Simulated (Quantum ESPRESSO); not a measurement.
# Worked example: self-consistent single point of SbAs (R3m, 2 atoms in the cell) in Quantum ESPRESSO

Computed with LDA (PZ), GBRV 1.5 ultrasoft (LDA) pseudopotentials (plane waves; Quantum ESPRESSO 7.5).

Input:

```fortran
&control
    calculation = 'scf'
    prefix = 'SbAs'
    outdir = './out'
    pseudo_dir = './'
    tprnfor = .true.
    tstress = .true.
/
&system
    ibrav = 0
    nat = 2
    ntyp = 2
    ecutwfc = 40
    ecutrho = 200
    occupations = 'smearing'
    smearing = 'fd'
    degauss = 0.0073499
/
&electrons
    conv_thr = 1.0d-9
    mixing_beta = 0.4
/
ATOMIC_SPECIES
Sb   121.7600  sb_lda_v1.4.uspp.F.UPF
As    74.9216  as_lda_v1.uspp.F.UPF
CELL_PARAMETERS bohr
   3.8297507559     2.2111076299     7.0022724404
  -3.8297507559     2.2111076299     7.0022724404
   0.0000000000    -4.4222152597     7.0022724404
ATOMIC_POSITIONS alat
Sb    0.0000000000    0.0000000000    0.5925239644
As    0.0000000000    0.0000000000    1.9553889443
K_POINTS automatic
7 7 7  0 0 0
```

Output, abridged:

```
     Message from routine setup:
     using ibrav=0 with symmetry is DISCOURAGED, use correct ibrav instead
     G-vector sticks info
     --------------------
     sticks:   dense  smooth     PW     G-vecs:    dense   smooth      PW
     Sum         897     715    233                16981    12143    2223

     bravais-lattice index     =            0
     lattice parameter (alat)  =       8.2818  a.u.
     unit-cell volume          =     355.7711 (a.u.)^3
     number of atoms/cell      =            2
     number of atomic types    =            2
     number of electrons       =        20.00
     number of Kohn-Sham states=           14
     kinetic-energy cutoff     =      40.0000  Ry
     charge density cutoff     =     200.0000  Ry
     scf convergence threshold =      1.0E-09
     mixing beta               =       0.4000
     number of iterations used =            8  plain     mixing
     Exchange-correlation= SLA  PZ   NOGX NOGC
                           (   1   1   0   0   0   0   0)

     crystal axes: (cart. coord. in units of alat)
               a(1) = (   0.462431   0.266985   0.845504 )
               a(2) = (  -0.462431   0.266985   0.845504 )
               a(3) = (   0.000000  -0.533969   0.845504 )

     reciprocal axes: (cart. coord. in units 2 pi/alat)
               b(1) = (  1.081242  0.624255  0.394242 )
               b(2) = ( -1.081242  0.624255  0.394242 )
               b(3) = (  0.000000 -1.248511  0.394242 )

     ./sb_lda_v1.4.uspp.F.UPF
     Pseudo is Ultrasoft + core correction, Zval = 15.0
     Using radial grid of  891 points,  6 beta functions with:
     Q(r) pseudized with  8 coefficients,  rinner =    1.350   1.350   1.350
                                                       1.350   1.350

     ./as_lda_v1.uspp.F.UPF
     Pseudo is Ultrasoft + core correction, Zval =  5.0
     Using radial grid of  875 points,  6 beta functions with:
     Q(r) pseudized with  8 coefficients,  rinner =    1.300   1.300   1.300
                                                       1.300   1.300

     atomic species   valence    mass     pseudopotential
     Sb               15.00   121.76000     Sb( 1.00)
     As                5.00    74.92160     As( 1.00)

      6 Sym. Ops. (no inversion) found

   Cartesian axes

     site n.     atom                  positions (alat units)
         1        Sb     tau(   1) = (   0.0000000   0.0000000   0.5925240  )
         2        As     tau(   2) = (   0.0000000   0.0000000   1.9553889  )

     number of k points=    44  Fermi-Dirac smearing, width (Ry)=  0.0073
                       cart. coord. in units 2pi/alat
        k(    1) = (   0.0000000   0.0000000   0.0000000), wk =   0.0058309
        k(    2) = (   0.0000000  -0.1783587   0.0563203), wk =   0.0349854
        k(    3) = (   0.0000000  -0.3567174   0.1126407), wk =   0.0349854
   [... 41 lines left out ...]

     Dense  grid:    16981 G-vectors     FFT dimensions: (  40,  40,  40)

     Smooth grid:    12143 G-vectors     FFT dimensions: (  36,  36,  36)

     Initial potential from superposition of free atoms

     starting charge      18.9998, renormalised to      20.0000

     Self-consistent Calculation

     iteration #  1     ecut=    40.00 Ry     beta= 0.40
     Davidson diagonalization with overlap
     ethr =  1.00E-02,  avg # of iterations =  5.0

     total energy              =    -224.22877386 Ry
     estimated scf accuracy    <       0.81160824 Ry

     iteration #  2     ecut=    40.00 Ry     beta= 0.40
     Davidson diagonalization with overlap
     ethr =  4.06E-03,  avg # of iterations =  2.0

     total energy              =    -224.37018726 Ry
     estimated scf accuracy    <       0.05063386 Ry

     iteration #  3     ecut=    40.00 Ry     beta= 0.40
     Davidson diagonalization with overlap
     ethr =  2.53E-04,  avg # of iterations =  2.1

     total energy              =    -224.37356989 Ry
     estimated scf accuracy    <       0.00533793 Ry

   [... 5 blocks of this kind left out ...]

     iteration #  9     ecut=    40.00 Ry     beta= 0.40
     Davidson diagonalization with overlap
     ethr =  2.41E-11,  avg # of iterations =  5.3

     total energy              =    -224.37423303 Ry
     estimated scf accuracy    <          2.0E-09 Ry

     iteration # 10     ecut=    40.00 Ry     beta= 0.40
     Davidson diagonalization with overlap
     ethr =  9.81E-12,  avg # of iterations =  2.0

     End of self-consistent calculation

          k = 0.0000 0.0000 0.0000 (  1551 PWs)   bands (ev):

   -20.7653 -20.7653 -20.7407 -20.7407 -20.7344  -5.1139   2.8406   6.1480
     6.7884   6.7884  10.6065  11.4092  11.4092  14.5936

          k = 0.0000-0.1784 0.0563 (  1535 PWs)   bands (ev):

   -20.7656 -20.7636 -20.7412 -20.7410 -20.7332  -4.8789   2.1084   6.2317
     6.6867   6.8281  10.5299  10.8280  10.9667  13.7718

   [... 42 blocks of this kind left out ...]

     the Fermi energy is     8.4839 ev

!    total energy              =    -224.37423303 Ry
     estimated scf accuracy    <          4.4E-11 Ry
     smearing contrib. (-TS)   =      -0.00072058 Ry
     internal energy E=F+TS    =    -224.37351245 Ry

     The total energy is F=E-TS. E is the sum of the following terms:
     one-electron contribution =     -89.03509573 Ry
     hartree contribution      =      54.84577619 Ry
     xc contribution           =     -74.44482256 Ry
     ewald contribution        =    -115.73937034 Ry

     convergence has been achieved in  10 iterations

     Forces acting on atoms (cartesian axes, Ry/au):

     atom    1 type  1   force =    -0.00000000    0.00000000   -0.00784696
     atom    2 type  2   force =     0.00000000    0.00000000    0.00784696

     Total force =     0.011097     Total SCF correction =     0.000016

          total   stress  (Ry/bohr**3)                   (kbar)     P=      -32.91
  -0.00019038  -0.00000000   0.00000000          -28.01       -0.00        0.00
   0.00000000  -0.00019038   0.00000000            0.00      -28.01        0.00
   0.00000000   0.00000000  -0.00029041            0.00        0.00      -42.72

   JOB DONE.
```

The run converged in 10 iterations.

The starting cell comes from a database of computed structures (which also holds hypothetical and non-ambient phases and stackings), without a prior relaxation at this level. Its lattice was rescaled by up to half a per cent. One atom was moved a little off its site on purpose. With a pressure of about -3 GPa the cell is away from its equilibrium volume at this level. The run gives no clean gap (levels at the Fermi energy touch, overlap or are partly filled at this smearing), which alone does not show that the compound is a metal.
